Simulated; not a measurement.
Given:

End structure of the (100) surface of rock-salt YN in its 1x1 cell (cut with top plane N + Y, bottom plane N + Y):

```xyz
8
Lattice="3.4691 0.0000 0.0000 0.0000 3.4691 0.0000 0.0000 0.0000 26.5000" Properties=species:S:1:pos:R:3 pbc="T T T"
N      0.0000     0.0000     9.6770
Y      1.7346     1.7346     9.6348
N      1.7346     1.7346    11.9926
Y      0.0000     0.0000    12.0200
N      0.0000     0.0000    14.5074
Y      1.7346     1.7346    14.4800
N      1.7346     1.7346    16.8230
Y      0.0000     0.0000    16.8652
```

Set-up: 8 atoms, N4Y4, 7.4 Å thick at the start (thin: gaps and levels are the slab's own); mesh 6x6x1; 0.025 eV smearing; dipole correction on; all atoms relaxed; start symmetry kept, larger cells not searched; no spin, no spin-orbit, no U.

**Question.** Give the highest filled level below the top vacuum level at the level PBE.

**Answer.** 3.18 eV

**Question.** Give the gap of the slab on its k-mesh at the level PBE.

**Answer.** 0.28 eV
